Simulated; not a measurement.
Time series of an NVE run of WC (hexagonal), cell W36C36, begun in the crystal structure [in the run: it stayed crystalline; density 15.21 g/cm³, volume +3 % from the start crystal's]. Level of theory: PBE (plane waves, PAW). Free energies are counted from the first row's. On the run's last frame a denser k-mesh moved the forces by 0.049 eV/Å rms, the static pressure by 0.01 GPa and the free energy by -1 meV/atom, which is about how far such values are converged.

```tsv
t (fs)	F − F0 (eV)	E_kin (eV)	P (GPa)
0.0	0.000	9.421	-0.48
84.0	0.653	8.774	-0.14
168.0	0.549	8.877	-0.42
252.0	0.003	9.421	-0.88
336.0	1.228	8.201	-0.43
420.0	1.259	8.166	-0.41
504.0	1.317	8.112	-0.22
588.0	1.368	8.060	0.02
672.0	1.592	7.837	-0.19
756.0	0.959	8.465	-0.42
840.0	1.046	8.381	-0.42
924.0	2.045	7.387	0.02
1008.0	1.373	8.055	-0.14
1092.0	0.924	8.502	0.01
1176.0	0.142	9.283	-0.54
1260.0	0.043	9.378	-0.56
1344.0	0.082	9.340	-0.50
1428.0	0.898	8.531	-0.10
1512.0	0.538	8.883	-0.42
1596.0	0.385	9.036	-0.50
1680.0	1.506	7.926	0.06
1764.0	1.026	8.401	-0.01
1848.0	2.068	7.363	0.27
1932.0	1.619	7.813	0.02
2016.0	-0.151	9.573	-0.79
2100.0	0.650	8.777	-0.58
2184.0	1.519	7.911	-0.29
2268.0	1.886	7.544	-0.14
2352.0	1.430	7.998	-0.17
2436.0	1.047	8.382	-0.07
2520.0	0.812	8.616	-0.06
2604.0	0.570	8.861	-0.20
2688.0	1.024	8.408	-0.10
2772.0	1.339	8.088	0.07
2856.0	0.919	8.507	-0.09
2940.0	1.336	8.095	0.18
3024.0	1.016	8.408	-0.04
3108.0	1.915	7.515	0.30
3192.0	1.600	7.828	0.27
3276.0	1.560	7.872	0.16
3360.0	1.388	8.040	0.32
3444.0	1.078	8.349	0.09
3528.0	1.348	8.085	-0.08
3612.0	-0.259	9.680	-0.72
3696.0	0.240	9.185	-0.62
3780.0	0.889	8.543	-0.23
3864.0	0.718	8.706	-0.27
3948.0	1.403	8.025	0.08
4032.0	1.137	8.294	-0.23
4116.0	0.833	8.598	-0.44
4200.0	0.822	8.607	-0.33
```

Question: Estimate the mean temperature and pressure of the run and judge its energy conservation.

Answer: With 3N − 3 = 213 degrees of freedom, T = 2⟨E_kin⟩/((3N − 3)k_B) = 922 K over all steps; mean pressure -0.17 ± 0.01 GPa; F + E_kin drifts by 0.01 meV/atom per ps, negligible against the kinetic energy.
